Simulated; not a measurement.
BeAlNS (model structure, started from the AlSiCN type, P3m1, No. 156, 4 atoms in the cell) was calculated with dielectric-dependent PBEsol hybrid (plane waves, PAW).

Run with plane-wave cutoff 460 eV, 9×9×6 k mesh (along the axes of the cell as run), Fermi–Dirac smearing 0.01 eV, exact-exchange fraction 0.187 as found, scalar-relativistic PAW data made under PBE.

The cell is the one relaxed with PBEsol. Conventional cell: a = 3.2346 Å, b = 3.2346 Å, c = 5.3468 Å, α = 90.00°, β = 90.00°, γ = 120.00°.

```
CELL_PARAMETERS angstrom
      3.23461     0.00000     0.00000
     -1.61730     2.80125     0.00000
      0.00000     0.00000     5.34678
ATOMIC_POSITIONS crystal
  Al 0.33333 0.66667 0.55273
  Be 0.66667 0.33333 0.95075
  S  0.33333 0.66667 0.11221
  N  0.66667 0.33333 0.63431
```

Q: List the 10 lowest band energies at Γ above −25 eV (eV, relative to the valence band maximum), grouping those that round alike.

A: At Γ: -16.61, -14.29, -7.25, -2.29 (×2), -0.94, 0.00 (×2), 3.81, 7.85.

Note: the run warned that its exchange threshold was loose for the stress; the relaxation could raise the start's symmetry but not lower it, so the cell can be a saddle point; cell and atoms aren't relaxed at this level (largest force component 0.05 eV/Å, pressure -1.6 GPa).

A model structure was made by putting elements into a prototype or built by hand; it is no filed structure, need not be a known phase, and can be a saddle point held by its symmetry.

The program is a code for electronic structure.
